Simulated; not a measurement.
Subject: the energy of configuration A over configuration B. The value is E(A) − E(B).

Cell A: a slab of Au (fcc, Fm-3m) cut along (111), 38 atoms, hexagonal cell of 8.70 Å (65.6 Å²), symmetry P3m1 within 0.02 Å, 11.3 Å thick under 15 Å of vacuum, in-plane vectors held at the crystal's; planes from bottom to top: Au9 × 4 | N | O, its two faces unlike (dipole correction applied); added, foreign or displaced atoms, above the top plane: NO with no bond to the solid, its nearest contact N···Au 3.07 Å; spin state with PBE: parallel moments, net moment 0.9 μB a cell, k-point mesh 5×5×1.
```xyz
38
Lattice="8.7032 0.0000 0.0000 4.3516 7.5372 0.0000 0.0000 0.0000 26.2737" Properties=species:S:1:pos:R:3 pbc="T T T"
Au    -0.0004     0.0007     7.9252
Au     2.9015     0.0007     7.9252
Au     5.8022     0.0000     7.9259
Au     1.4505     2.5124     7.9260
Au     4.3512     2.5117     7.9252
Au     7.2531     2.5117     7.9252
Au     2.9003     5.0248     7.9252
Au     5.8022     5.0248     7.9261
Au     8.7040     5.0248     7.9252
Au     1.4505     0.8374    10.3199
Au     4.3518     0.8374    10.3217
Au     7.2525     0.8374    10.3217
Au     2.9011     3.3499    10.3199
Au     5.8022     3.3494    10.3191
Au     8.7032     3.3499    10.3199
Au     4.3512     5.8625    10.3191
Au     7.2531     5.8625    10.3191
Au    10.1538     5.8625    10.3217
Au     8.7036     1.6752    12.6766
Au     2.9007     1.6752    12.6766
Au     5.8022     1.6745    12.6781
Au    10.1538     4.1869    12.6766
Au     4.3492     4.1859    12.6730
Au     7.2551     4.1859    12.6730
Au    11.6039     6.7000    12.6781
Au     5.8022     6.7026    12.6730
Au     8.7036     6.7000    12.6781
Au    -0.0008     0.0015    15.0746
Au     2.9018     0.0015    15.0746
Au     5.8022     0.0000    15.0761
Au     1.4505     2.5124    15.0755
Au     4.3507     2.5110    15.0746
Au     7.2536     2.5110    15.0746
Au     2.8994     5.0247    15.0746
Au     5.8022     5.0248    15.0412
Au     8.7049     5.0247    15.0746
N      5.8022     5.0248    18.1084
O      5.8022     5.0248    19.2588
```

Cell B: a slab of Au (fcc, Fm-3m) cut along (111), 38 atoms, hexagonal cell of 8.70 Å (65.6 Å²), symmetry P3m1 within 0.02 Å, 13.6 Å thick under 17 Å of vacuum, in-plane vectors held at the crystal's; planes from bottom to top: Au9 × 4 | N | O, its two faces unlike (dipole correction applied); added, foreign or displaced atoms, above the top plane: NO with no bond to the solid, its nearest contact N···Au 5.31 Å; spin state with PBE: parallel moments, net moment 1.0 μB a cell, k-point mesh 5×5×1.
```
CELL_PARAMETERS angstrom
      8.70324     0.00000     0.00000
      4.35162     7.53722     0.00000
      0.00000     0.00000    30.29602
ATOMIC_POSITIONS crystal
  Au 0.00000 0.00000 0.26462
  Au 0.33334 0.00000 0.26462
  Au 0.66667 0.00000 0.26461
  Au 0.00000 0.33333 0.26462
  Au 0.33334 0.33334 0.26462
  Au 0.66666 0.33334 0.26462
  Au 0.00000 0.66667 0.26462
  Au 0.33333 0.66667 0.26462
  Au 0.66666 0.66667 0.26462
  Au 0.11112 0.11110 0.34369
  Au 0.44445 0.11111 0.34369
  Au 0.77778 0.11111 0.34369
  Au 0.11112 0.44445 0.34369
  Au 0.44444 0.44445 0.34370
  Au 0.77776 0.44445 0.34369
  Au 0.11112 0.77777 0.34370
  Au 0.44444 0.77777 0.34370
  Au 0.77778 0.77778 0.34369
  Au 0.88889 0.22222 0.42140
  Au 0.22222 0.22222 0.42140
  Au 0.55556 0.22222 0.42141
  Au 0.88889 0.55555 0.42140
  Au 0.22222 0.55556 0.42143
  Au 0.55555 0.55556 0.42143
  Au 0.88889 0.88889 0.42141
  Au 0.22222 0.88888 0.42143
  Au 0.55556 0.88889 0.42141
  Au 0.00000 0.00000 0.50051
  Au 0.33333 0.00000 0.50051
  Au 0.66667 0.00000 0.50050
  Au 0.00000 0.33333 0.50051
  Au 0.33333 0.33333 0.50051
  Au 0.66667 0.33333 0.50051
  Au 0.00000 0.66667 0.50051
  Au 0.33333 0.66667 0.50053
  Au 0.66667 0.66667 0.50051
  N  0.33333 0.66667 0.67590
  O  0.33333 0.66667 0.71394
```

Computed with an electronic-structure code (plane waves, PAW), its PAW set soft_1, cutoff 420 eV, 500 eV for r2SCAN. The structures are relaxed with PBE+D3(BJ), within the held lattices, till forces are small; other levels are single points on them. In cell B the NO hangs so far above the surface that the weak pull on it falls below the force threshold, so B is close to a separated molecule and slab, not a true minimum. Neutral cells; Fermi-Dirac smearing of at most 0.10 eV in the solids, energies taken to zero width. The lattices are those relaxed with PBE+D3(BJ), so at other levels the solids can be strained, which adds to the spread. Larger cells are relaxed from a start prepared with the learned potential CHGNet, on a coarser mesh till forces fall under 0.03 eV/Å, which some starts already meet. A dispersion term (D3(BJ), or D4 for r2SCAN) was computed beside these levels and is taken off wherever the name lacks it. Space groups of crystals are read within 0.01 Å. No zero-point or thermal terms. No structure search was made; lower ones may exist. The runs are scalar-relativistic, without spin-orbit coupling. No search over spin orders was made beyond those shown. Values are for these cell sizes. Small moments in a metal shrink under a smearing of 0.1 eV, so the spin state is less sure. Cell A has symmetry P3m1 within 0.02 Å and got no random move, so less symmetric positions, which may lie lower, weren't tried. Cell B has symmetry P3m1 within 0.02 Å and got no random move, so less symmetric positions, which may lie lower, weren't tried.

**Question.** Predict the value from PBE+D3(BJ).

**Answer.** -0.14 eV for A less B, so A lies lower.

**Question.** How does the value move with the functional?

**Answer.** 
```json
[
 {"Method": "PBE", "value (eV)": "-0.02", "less PBE+D3(BJ)": "0.12"},
 {"Method": "r2SCAN", "value (eV)": "-0.08", "less PBE+D3(BJ)": "0.06"},
 {"Method": "r2SCAN+D4", "value (eV)": "-0.14", "less PBE+D3(BJ)": "0.00"}
]
```

The levels shown span 0.12 eV, from PBE+D3(BJ) (-0.14) to PBE (-0.02).

The program is a quantum-chemistry and plane-wave code.
